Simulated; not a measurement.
Levels about the gap of amorphous titania (Ti20O39) (59 atoms in a cell of 775 Å³, 3.39 g/cm³; zone centre alone, so wide bands show as single levels with stretches between that a denser mesh fills), at the geometry that PBE relaxed, where it gives 0.0 GPa on a denser mesh. The participation number counts the atoms over which a state spreads; weights are charges in smoothed Voronoi cells. The levels come from a single point, so bond lengths are those of that geometry. Method of the levels: PBE, scalar-relativistic without spin-orbit coupling. Sampling: the zone centre alone; Fermi-Dirac width 0.02 eV; no spin polarisation. The usual formal charges leave 2 electrons over, so the level spacing at the Fermi energy parts defect or band states and needn't be the band gap. The spacing of 0.26 eV is well above the smearing width, but it comes from the zone centre alone, so it is a value of this cell and mesh. The 2 electrons were held paired: spin-polarised Ti³⁺ states, which PBE tends to spread over too many atoms, weren't tried.

The cell was made by melting and quenching with the CHGNet potential and then relaxed with DFT. O atoms were pushed apart under 1.9 Å during the dynamics, to hinder bonds among them. The hot cell was widened where its pressure passed 15 GPa and was brought back towards the set density. It is the lowest in DFT energy of 8 quenches. It is a model cell: composition and starting density were chosen by hand, and all elements were melted together. No dispersion term was used. A short ab initio anneal came between quench and relaxation. Its density started from a set value of 3.43 and ended at 3.39 g/cm³. The simulated quench (nominally 120 K/ps over its main leg) is rapid and tends to freeze in more defects than a deposited or slowly cooled glass has. One small periodic cell is one sample of the glass; other quenches scatter about these values. Volume and shape were free in the relaxation. On a 2×2×2 Γ-centred mesh force components of up to 0.17 eV/Å stay, since the relaxation ran on the zone centre alone.

```csv
"E - E(highest filled), eV",filling,participation number,largest on,weight O,weight Ti
-2.94,filled,12.7,"O, 2 neighbours",0.93,0.07
-2.90,filled,21.9,"O, 2 neighbours",0.94,0.06
-2.88,filled,16.8,"O, 3 neighbours",0.93,0.07
-2.82,filled,21.1,"O, 3 neighbours",0.94,0.06
-2.67,filled,11.5,"O, 3 neighbours",0.95,0.05
-2.51,filled,5.7,"O, 2 neighbours",0.93,0.07
0.00,filled,13.4,"Ti, 6 neighbours",0.22,0.78
0.26,empty,10.4,"Ti, 6 neighbours",0.20,0.80
0.33,empty,10.4,"Ti, 5 neighbours",0.20,0.80
0.38,empty,6.2,"Ti, 6 neighbours",0.17,0.83
0.42,empty,14.4,"Ti, 5 neighbours",0.21,0.79
0.46,empty,9.1,"Ti, 6 neighbours",0.17,0.83
0.50,empty,20.6,"Ti, 5 neighbours",0.18,0.82
0.52,empty,9.3,"Ti, 6 neighbours",0.18,0.82
```

Most localised among these is the filled level at -2.51 eV, on a O atom, which has 2 neighbours (Ti 1.86 Å, Ti 1.88 Å).
